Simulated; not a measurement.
## Pressure series in BN

Base system: BN (space group P6_3/mmc, No. 194; layered, stacked along the Cartesian z axis).

```cif
data_B2N2
_chemical_formula_sum 'B2 N2'
_space_group_name_H-M_alt 'P63/mmc'
_space_group_IT_number 194
_space_group_name_Hall '-P 6c 2c'
_cell_length_a 2.50046
_cell_length_b 2.50046
_cell_length_c 6.41169
_cell_angle_alpha 90.000
_cell_angle_beta 90.000
_cell_angle_gamma 120.000
loop_
_atom_site_label
_atom_site_type_symbol
_atom_site_symmetry_multiplicity
_atom_site_Wyckoff_symbol
_atom_site_fract_x
_atom_site_fract_y
_atom_site_fract_z
_atom_site_occupancy
B1 B 2 d 0.66667 0.33333 0.25000 1
N1 N 2 c 0.33333 0.66667 0.25000 1
```

Cell and atoms are relaxed at each pressure.

Computed with PBEsol-D3(BJ) (PAW, no SOC).

```csv
case,c/a ratio,band gap,lattice parameter a,smallest direct gap
base,2.564,4.08 eV,2.500 Å,4.49 eV
pressure −1 GPa,2.659,4.16 eV,2.503 Å,4.59 eV
pressure 0.7 GPa,2.519,?,2.499 Å,4.43 eV
pressure 1.5 GPa,2.475,4.01 eV,2.497 Å,4.37 eV
pressure 3 GPa,2.413,3.98 eV,?,?
pressure 7.5 GPa,2.288,3.91 eV,?,4.24 eV
pressure 10 GPa,2.239,3.86 eV,2.483 Å,4.25 eV
```

Q: Fill in the withheld entries from the trend.

A: 
- pressure 0.7 GPa, band gap: 4.05 eV
- pressure 3 GPa, lattice parameter a: 2.495 Å
- pressure 3 GPa, smallest direct gap: 4.30 eV
- pressure 7.5 GPa, lattice parameter a: 2.487 Å

Load acts through the strain it causes; cell and atoms are relaxed under it. Stability against distortions was not tested. No other phases were tried under pressure.
